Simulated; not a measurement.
Consider Yb in the fcc (Cu type) structure (space group Fm-3m, No. 225; a = 5.067 Å; relaxed with 0.1 eV smearing). Axes: x, y, z lie along the cube axes.

Calculations: PBEsol, PAW, 420 eV (without spin-orbit coupling), earlier PAW set.

Strains are applied to the cell and any free atomic positions relax; under biaxial strain the out-of-plane vector relaxes too.

One change was made to it. Results:

```tsv
quantity	base	after
shortest interatomic distance	358.3 pm	351.2 pm
energy relative to the base (free energy F)	0 meV/atom	+1.6 meV/atom
```

Problem. What was done to the base?
A. biaxial strain +1.48 %, plane normal [111], relaxed out of plane
B. uniaxial strain ε_xx = +3.86 %
C. biaxial strain −2.00 %, plane normal [001], relaxed out of plane
D. isotropic strain −4.69 %
E. biaxial strain −1.34 %, plane normal [110], relaxed out of plane

Solution. C, biaxial strain −2.00 %, plane normal [001], relaxed out of plane. For comparison, the shortest interatomic distance in the other runs: isotropic strain −4.69 % gives 341.5 pm; biaxial strain −1.34 %, plane normal [110], relaxed out of plane gives 353.5 pm; uniaxial strain ε_xx = +3.86 % gives 358.3 pm; biaxial strain +1.48 %, plane normal [111], relaxed out of plane gives 359.6 pm.

The state of the 4f shell was not checked for lower solutions. No phonon test of stability was made. Seeded moments were not kept for the base. All final runs are without spin polarisation.
